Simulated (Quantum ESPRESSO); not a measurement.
Output of a Quantum ESPRESSO run (abridged):

```
     Message from routine setup:
     using ibrav=0 with symmetry is DISCOURAGED, use correct ibrav instead
     G-vector sticks info
     --------------------
     sticks:   dense  smooth     PW     G-vecs:    dense   smooth      PW
     Sum        1547    1239    395                32321    23189    4137

     bravais-lattice index     =            0
     lattice parameter (alat)  =      12.5195  a.u.
     unit-cell volume          =     675.6588 (a.u.)^3
     number of atoms/cell      =            6
     number of atomic types    =            2
     number of electrons       =        20.00
     number of Kohn-Sham states=           14
     kinetic-energy cutoff     =      40.0000  Ry
     charge density cutoff     =     200.0000  Ry
     scf convergence threshold =      1.0E-09
     mixing beta               =       0.4000
     number of iterations used =            8  plain     mixing
     Exchange-correlation= SLA  PW   PSX  PSC
                           (   1   4  10   8   0   0   0)

     crystal axes: (cart. coord. in units of alat)
               a(1) = (   0.327693   0.189193   0.925647 )
               a(2) = (  -0.327693   0.189193   0.925647 )
               a(3) = (   0.000000  -0.378387   0.925647 )

     reciprocal axes: (cart. coord. in units 2 pi/alat)
               b(1) = (  1.525820  0.880932  0.360108 )
               b(2) = ( -1.525820  0.880932  0.360108 )
               b(3) = (  0.000000 -1.761865  0.360108 )

     ./li_pbesol_v1.4.uspp.F.UPF
     Pseudo is Ultrasoft, Zval =  3.0
     Using radial grid of  751 points,  5 beta functions with:
     Q(r) pseudized with 10 coefficients,  rinner =    1.150   1.150   1.150

     ./si_pbesol_v1.uspp.F.UPF
     Pseudo is Ultrasoft + core correction, Zval =  4.0
     Using radial grid of  899 points,  6 beta functions with:
     Q(r) pseudized with  8 coefficients,  rinner =    0.900   0.900   0.900
                                                       0.900   0.900

     atomic species   valence    mass     pseudopotential
     Li                3.00     6.94000     Li( 1.00)
     Si                4.00    28.08500     Si( 1.00)

     12 Sym. Ops., with inversion, found

   Cartesian axes

     site n.     atom                  positions (alat units)
         1        Li     tau(   1) = (   0.0000000   0.0000000   0.9969307  )
         2        Li     tau(   2) = (   0.0000000   0.0000000   1.7800118  )
         3        Li     tau(   3) = (   0.0000000   0.0000000   2.2075499  )
         4        Li     tau(   4) = (   0.0000000   0.0000000   0.5693926  )
         5        Si     tau(   5) = (   0.0000000   0.0000000   0.1706987  )
         6        Si     tau(   6) = (   0.0000000   0.0000000   2.6062438  )

     number of k points=    85  Fermi-Dirac smearing, width (Ry)=  0.0073
                       cart. coord. in units 2pi/alat
        k(    1) = (   0.0000000   0.0000000   0.0000000), wk =   0.0027435
        k(    2) = (   0.0000000  -0.1957627   0.0400120), wk =   0.0164609
        k(    3) = (   0.0000000  -0.3915255   0.0800241), wk =   0.0164609
   [... 82 lines left out ...]

     Dense  grid:    32321 G-vectors     FFT dimensions: (  60,  60,  60)

     Smooth grid:    23189 G-vectors     FFT dimensions: (  54,  54,  54)

     Initial potential from superposition of free atoms

     starting charge      18.1955, renormalised to      20.0000

     Self-consistent Calculation

     iteration #  1     ecut=    40.00 Ry     beta= 0.40
     Davidson diagonalization with overlap
     ethr =  1.00E-02,  avg # of iterations =  2.9

     total energy              =     -76.70587535 Ry
     estimated scf accuracy    <       0.23978131 Ry

     iteration #  2     ecut=    40.00 Ry     beta= 0.40
     Davidson diagonalization with overlap
     ethr =  1.20E-03,  avg # of iterations =  2.0

     total energy              =     -76.68163703 Ry
     estimated scf accuracy    <       0.07046820 Ry

     iteration #  3     ecut=    40.00 Ry     beta= 0.40
     Davidson diagonalization with overlap
     ethr =  3.52E-04,  avg # of iterations =  2.1

     total energy              =     -76.69569324 Ry
     estimated scf accuracy    <       0.00258012 Ry

   [... 8 blocks of this kind left out ...]

     iteration # 12     ecut=    40.00 Ry     beta= 0.40
     Davidson diagonalization with overlap
     ethr =  5.00E-11,  avg # of iterations =  2.2

     total energy              =     -76.69774524 Ry
     estimated scf accuracy    <          1.1E-09 Ry

     iteration # 13     ecut=    40.00 Ry     beta= 0.40
     Davidson diagonalization with overlap
     ethr =  5.25E-12,  avg # of iterations =  3.2

     End of self-consistent calculation

          k = 0.0000 0.0000 0.0000 (  2873 PWs)   bands (ev):

   -42.0895 -42.0699 -41.8131 -41.7718  -5.8501  -2.4304   0.0964   2.7934
     2.7934   5.0298   5.0298   5.8732   6.1895   6.1895

          k = 0.0000-0.1958 0.0400 (  2893 PWs)   bands (ev):

   -42.0889 -42.0704 -41.8119 -41.7729  -5.7970  -2.3752   0.1753   2.2327
     2.5819   4.4836   4.8152   6.0172   6.6077   6.6536

   [... 83 blocks of this kind left out ...]

     the Fermi energy is     3.4756 ev

!    total energy              =     -76.69774524 Ry
     estimated scf accuracy    <          1.4E-11 Ry
     smearing contrib. (-TS)   =      -0.00260144 Ry
     internal energy E=F+TS    =     -76.69514380 Ry

     The total energy is F=E-TS. E is the sum of the following terms:
     one-electron contribution =     -32.35114870 Ry
     hartree contribution      =      15.61298975 Ry
     xc contribution           =     -21.72882683 Ry
     ewald contribution        =     -38.22815802 Ry

     convergence has been achieved in  13 iterations

     Forces acting on atoms (cartesian axes, Ry/au):

     atom    1 type  1   force =     0.00000000    0.00000000   -0.00350464
     atom    2 type  1   force =     0.00000000   -0.00000000    0.00350464
     atom    3 type  1   force =     0.00000000    0.00000000   -0.00095262
     atom    4 type  1   force =     0.00000000   -0.00000000    0.00095262
     atom    5 type  2   force =     0.00000000   -0.00000000    0.00574440
     atom    6 type  2   force =     0.00000000    0.00000000   -0.00574440

     Total force =     0.009611     Total SCF correction =     0.000006

          total   stress  (Ry/bohr**3)                   (kbar)     P=       -4.29
  -0.00002968   0.00000000  -0.00000000           -4.37        0.00       -0.00
  -0.00000000  -0.00002968   0.00000000           -0.00       -4.37        0.00
  -0.00000000   0.00000000  -0.00002817           -0.00        0.00       -4.14

   JOB DONE.
```

What input produced this log?

Other spellings and defaults could give the same log, and not every line can be read from it. The input that was run (DFT, PBEsol, plane waves, GBRV 1.5 ultrasoft (PBESOL) pseudopotentials):

```fortran
&CONTROL
 calculation = 'scf'
 outdir = './work'
 pseudo_dir = './'
 tprnfor = .true.
 tstress = .true.
/
&SYSTEM
 ibrav = 0
 nat = 6
 ntyp = 2
 ecutwfc = 40
 ecutrho = 200
 occupations = 'smearing'
 smearing = 'fermi-dirac'
 degauss = 0.0073499
/
&ELECTRONS
 conv_thr = 1.0d-9
 mixing_beta = 0.4
/
ATOMIC_SPECIES
Li     6.9400  li_pbesol_v1.4.uspp.F.UPF
Si    28.0850  si_pbesol_v1.uspp.F.UPF
ATOMIC_POSITIONS {crystal}
Li    0.35900300    0.35900300    0.35900300
Li    0.64099700    0.64099700    0.64099700
Li    0.79495700    0.79495700    0.79495700
Li    0.20504300    0.20504300    0.20504300
Si    0.06147000    0.06147000    0.06147000
Si    0.93853000    0.93853000    0.93853000
K_POINTS {automatic}
9 9 9  0 0 0
CELL_PARAMETERS {angstrom}
   2.17096990     1.25341006     6.13243000
  -2.17096990     1.25341006     6.13243000
   0.00000000    -2.50682011     6.13243000
```

The starting cell comes from a database of computed structures (which also holds hypothetical and non-ambient phases and stackings), without a prior relaxation at this level.
